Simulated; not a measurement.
# Antifluorite Rb2S

The numbers are results of PBE+SOC (plane waves, PAW), not measurements.

Run with plane-wave cutoff 520 eV, 8×8×8 k mesh, Fermi–Dirac smearing 0.01 eV, PAW data made under PBE.

Cell (measured lattice):

```
CELL_PARAMETERS angstrom
      0.00000     3.82490     3.82490
      3.82490     0.00000     3.82490
      3.82490     3.82490     0.00000
ATOMIC_POSITIONS crystal
  Rb 0.25000 0.25000 0.25000
  Rb 0.75000 0.75000 0.75000
  S  0.00000 0.00000 0.00000
```

| Item | Result |
|---|---|
| band gap | 2.11 eV (indirect) |
| smallest direct gap on the k points sampled | 2.52 eV |

Note: cell and atoms aren't relaxed at this level (pressure 1.3 GPa).

The computed numbers hold no vibrational or temperature effects.

The program is a code for electronic structure.
